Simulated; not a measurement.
By hand: energy of one form of CuI over another

This concerns the energy of one form of CuI over another. The value is E(A) − E(B), in meV per atom.

A: CuI (wurtzite, P6₃mc), 4 atoms in the cell; this is a structure built by hand that this text hasn't matched to a measured one; spin state with PBE: run without spin.
```yaml
crystal:
  lattice:
    - [4.28764, 0.00000, 0.00000]
    - [-2.14382, 3.71321, 0.00000]
    - [0.00000, 0.00000, 7.05332]
  atoms:
    - { symbol: Cu, position: [0.33333, 0.66667, 0.00038] }
    - { symbol: Cu, position: [0.66667, 0.33333, 0.50038] }
    - { symbol: I, position: [0.33333, 0.66667, 0.37362] }
    - { symbol: I, position: [0.66667, 0.33333, 0.87362] }
```

B: CuI (zinc blende, F-43m), 2 atoms in the cell; spin state with PBE: run without spin. Conventional cell: a = b = c = 6.076 Å, α = β = γ = 90.00°.

The program with PAW potentials; structures come from PBE relaxations, nuclei static, no net charge. The program runs with its PAW set soft_1. Other levels take these structures. The lattices are those relaxed with PBE, so at other levels the solids can be strained, which adds to the spread. A dispersion term (D3(BJ), or D4 for r2SCAN) was computed beside these levels and is taken off wherever the name lacks it. Spin-orbit coupling is left out. No Hubbard U is applied.

Total energies of the cells in eV, at zero smearing width. They compare only within one column; the weights balance every element.

```tsv
cell	atoms	weight	PBE	PBEsol
A: CuI (wurtzite)	4	+1	-28276.95072	-28042.70784
B: CuI (zinc blende)	2	−2	-14138.48074	-14021.35873
```

PBE: (-28276.95072) − 2 × (-14138.48074) = 0.011 eV; dividing by 4 atoms gives 3 meV/atom.

PBEsol: (-28042.70784) − 2 × (-14021.35873) = 0.010 eV; dividing by 4 atoms gives 2 meV/atom.

What follows from the PBE value: Against the thermal energy at 300 K, k_BT = 25.9 meV, the difference of 2.7 meV per atom is 0.10 k_BT. To turn the order at 1000 K, where k_BT = 86.2 meV, the higher one would need 0.031 k_B per atom more entropy.
